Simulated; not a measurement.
Partial pair distribution functions of a relaxed model of amorphous Ge$_{36}$Se$_{72}$, broadened by 0.06 Å; density 4.43 g/cm³. Calculation: PBE, scalar-relativistic without spin-orbit coupling, PAW (unnamed code default set, large-core Se) (plane waves to 420 eV).

It comes from a melt-quench run on a machine-learned potential (CHGNet), relaxed afterwards by DFT. The hot cell started wider than the set density and was brought back towards it in steps. It is the lowest in DFT energy of 8 quenches. It is a model cell: composition and starting density were chosen by hand, and all elements were melted together. No dispersion term was used. Its density started from a set value of 4.43 and ended at 4.43 g/cm³. Cooling (nominally 60 K/ps over its main leg) ran many orders faster than in experiment, which tends to leave more defects and strain. One small periodic cell is one sample of the glass; other quenches scatter about these values. The volume was held where the preparation left it and the shape relaxed, at a PBE pressure of 1.2 GPa. Stress components on the final sampling reach 1.4 GPa. On a 2×2×2 Γ-centred mesh force components of up to 0.15 eV/Å stay, since the relaxation ran on the zone centre alone. Cycles of charging lowered its energy after that relaxation.

```json
[
 {"r (Å)": "2.15", "g Ge-Se": "0.01", "g Se-Se": "0.00", "g Ge-Ge": "0.00"},
 {"r (Å)": "2.25", "g Ge-Se": "0.70", "g Se-Se": "0.09", "g Ge-Ge": "0.00"},
 {"r (Å)": "2.35", "g Ge-Se": "7.15", "g Se-Se": "0.58", "g Ge-Ge": "0.00"},
 {"r (Å)": "2.45", "g Ge-Se": "8.93", "g Se-Se": "0.70", "g Ge-Ge": "0.00"},
 {"r (Å)": "2.55", "g Ge-Se": "2.40", "g Se-Se": "0.18", "g Ge-Ge": "0.00"},
 {"r (Å)": "2.65", "g Ge-Se": "1.31", "g Se-Se": "0.07", "g Ge-Ge": "0.00"},
 {"r (Å)": "2.75", "g Ge-Se": "0.74", "g Se-Se": "0.00", "g Ge-Ge": "0.00"},
 {"r (Å)": "2.85", "g Ge-Se": "0.35", "g Se-Se": "0.00", "g Ge-Ge": "0.02"},
 {"r (Å)": "2.95", "g Ge-Se": "0.21", "g Se-Se": "0.04", "g Ge-Ge": "0.57"},
 {"r (Å)": "3.05", "g Ge-Se": "0.16", "g Se-Se": "0.33", "g Ge-Ge": "1.52"},
 {"r (Å)": "3.15", "g Ge-Se": "0.35", "g Se-Se": "0.56", "g Ge-Ge": "0.98"},
 {"r (Å)": "3.25", "g Ge-Se": "0.50", "g Se-Se": "0.71", "g Ge-Ge": "0.42"},
 {"r (Å)": "3.35", "g Ge-Se": "0.46", "g Se-Se": "0.90", "g Ge-Ge": "0.88"},
 {"r (Å)": "3.45", "g Ge-Se": "0.47", "g Se-Se": "1.37", "g Ge-Ge": "1.47"},
 {"r (Å)": "3.55", "g Ge-Se": "0.79", "g Se-Se": "2.19", "g Ge-Ge": "2.30"},
 {"r (Å)": "3.65", "g Ge-Se": "0.74", "g Se-Se": "1.77", "g Ge-Ge": "1.80"},
 {"r (Å)": "3.75", "g Ge-Se": "0.61", "g Se-Se": "1.84", "g Ge-Ge": "1.75"},
 {"r (Å)": "3.85", "g Ge-Se": "0.60", "g Se-Se": "2.28", "g Ge-Ge": "1.94"},
 {"r (Å)": "3.95", "g Ge-Se": "0.74", "g Se-Se": "2.98", "g Ge-Ge": "1.57"},
 {"r (Å)": "4.05", "g Ge-Se": "0.72", "g Se-Se": "2.63", "g Ge-Ge": "0.93"},
 {"r (Å)": "4.15", "g Ge-Se": "0.82", "g Se-Se": "1.92", "g Ge-Ge": "1.01"},
 {"r (Å)": "4.25", "g Ge-Se": "0.78", "g Se-Se": "1.28", "g Ge-Ge": "0.96"},
 {"r (Å)": "4.35", "g Ge-Se": "0.86", "g Se-Se": "0.76", "g Ge-Ge": "0.47"},
 {"r (Å)": "4.45", "g Ge-Se": "0.95", "g Se-Se": "0.72", "g Ge-Ge": "0.59"},
 {"r (Å)": "4.55", "g Ge-Se": "1.03", "g Se-Se": "0.74", "g Ge-Ge": "0.85"},
 {"r (Å)": "4.65", "g Ge-Se": "0.98", "g Se-Se": "0.70", "g Ge-Ge": "0.44"},
 {"r (Å)": "4.75", "g Ge-Se": "0.71", "g Se-Se": "0.65", "g Ge-Ge": "0.19"},
 {"r (Å)": "4.85", "g Ge-Se": "0.89", "g Se-Se": "0.58", "g Ge-Ge": "0.12"},
 {"r (Å)": "4.95", "g Ge-Se": "1.02", "g Se-Se": "0.50", "g Ge-Ge": "0.48"},
 {"r (Å)": "5.05", "g Ge-Se": "1.05", "g Se-Se": "0.54", "g Ge-Ge": "0.43"},
 {"r (Å)": "5.15", "g Ge-Se": "1.12", "g Se-Se": "0.66", "g Ge-Ge": "0.54"},
 {"r (Å)": "5.25", "g Ge-Se": "1.09", "g Se-Se": "0.76", "g Ge-Ge": "0.76"},
 {"r (Å)": "5.35", "g Ge-Se": "1.20", "g Se-Se": "0.64", "g Ge-Ge": "0.66"},
 {"r (Å)": "5.45", "g Ge-Se": "1.20", "g Se-Se": "0.74", "g Ge-Ge": "0.81"},
 {"r (Å)": "5.55", "g Ge-Se": "1.35", "g Se-Se": "0.83", "g Ge-Ge": "1.09"},
 {"r (Å)": "5.65", "g Ge-Se": "1.42", "g Se-Se": "0.89", "g Ge-Ge": "1.09"},
 {"r (Å)": "5.75", "g Ge-Se": "1.82", "g Se-Se": "0.88", "g Ge-Ge": "1.26"},
 {"r (Å)": "5.85", "g Ge-Se": "1.57", "g Se-Se": "0.79", "g Ge-Ge": "1.02"},
 {"r (Å)": "5.95", "g Ge-Se": "1.15", "g Se-Se": "0.78", "g Ge-Ge": "1.13"}
]
```

Within 2.94 Å each Ge has 3.83 Se neighbours on average.
